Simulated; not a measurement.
**Hypothetical P6_3/mmc SiS2, element substitutions**

Base system: SiS2 in the 2H-MoS2 type structure (space group P6_3/mmc, No. 194; a = 3.179 Å, c = 11.316 Å; a hypothetical phase, not in the database extracts checked; layered, stacked along the Cartesian z axis).

Each row replaces one element on all its sites; cell and atoms are relaxed.

Level of theory: PBEsol-D3(BJ) (plane waves to 420 eV, PAW, no SOC), earlier PAW set.

```
variant     density  c/a ratio
-------  ----------  ---------
base     3.09 g/cm³      3.560
Si → H            …          …
Si → Pb  6.95 g/cm³      2.844
Si → Pt  8.75 g/cm³      3.015
```

Question: Complete the table.

Answer: 
- Si → H, density: 2.91 g/cm³
- Si → H, c/a ratio: 2.742

Stability against distortions was not tested. As relaxed here, HS2, PbS2 and PtS2 are hypothetical phases, not in the database extracts checked. All final runs are without spin polarisation. HS2 and PbS2 changed shape or symmetry markedly on relaxing and may have left the parent's structure type. PtS2 has a high density of states at the Fermi level and may be magnetic at this level.

The program is a code for electronic structure.
